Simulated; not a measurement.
CsI (Pm-3m), PBEsol with spin-orbit coupling, rigid bands: Condition of this run: spin-orbit coupling switched on. band gap 3.59 eV, N_c = 3.67e18 cm⁻³ and N_v = 9.72e19 cm⁻³ at 300 K, conductivity masses of 0.281 mₑ (electrons) and 1.49 mₑ (holes). Take k_BT = 0.02585 eV.

Find the intrinsic carrier density and the intrinsic Fermi level.

n_i = √(N_c N_v) exp(−E_g/2k_BT) = 1.89e19 × exp(−69.43) = 1.3e-11 cm⁻³. The level lies (k_BT/2) ln(N_v/N_c) = 42 meV from mid-gap (positive towards the conduction band). Each 0.1 eV added to the gap lowers n_i by a factor of 6.9.

What thermal injection velocity √(2k_BT/πm) limits a ballistic channel?

1.01e7 cm/s for electrons and 4.41e6 cm/s for holes, a ratio of √(m_h/m_e) = 2.30, for dilute carriers.

A film of it is 2 nm thick. Estimate the confinement energies in an infinite well.

ħ²π²/(2m t²) = 0.376 eV·nm²/(m/mₑ × t²) gives 335 meV for electrons and 63.1 meV for holes, so the gap would widen to about 3.99 eV. Finite barriers and nonparabolic bands lower this, and with several valleys or bands the heaviest mass along the normal sets the lowest level, not this average.

Rigid, parabolic bands with the computed gap; masses take one relaxation time for all states.
